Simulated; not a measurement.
The reference is KNbO3 (space group P4mm, No. 99; a = 3.993 Å, c = 4.223 Å).

Computed with PBE (plane waves to 420 eV, PAW, spin-orbit coupling left out).

Before the change:

```
Property                        Value
----------------------------  -------
Gap between the host's bands  1.60 eV
```

The change: 0.471 electrons added to each cell, a density of 7.0×10^21 cm⁻³, with a uniform compensating background at fixed cell and a 300 K Fermi–Dirac width.

**Question.** What does the calculation give for the Fermi level from band edge after the change?

**Answer.** The Fermi level relative to the doped band's edge (positive inside the band; to 0.05 eV) comes out as +0.75 eV.

**Question.** How does this affect the gap between the host's bands?

**Answer.** The gap between the host's bands grows by 0.25 eV, from 1.60 eV to 1.85 eV.

**Question.** What happens to the largest internal atomic displacement?

**Answer.** The largest internal atomic displacement is 0.140 Å.

Carriers are added with a uniform compensating background; total energy and stress of such cells depend on the potential's zero and are not compared; many-body gap narrowing is missing at this level. Whether these cells are dynamically stable was not tested. This is not the structure that KNbO3 has at room temperature and ambient pressure.

The program is a code for electronic structure.
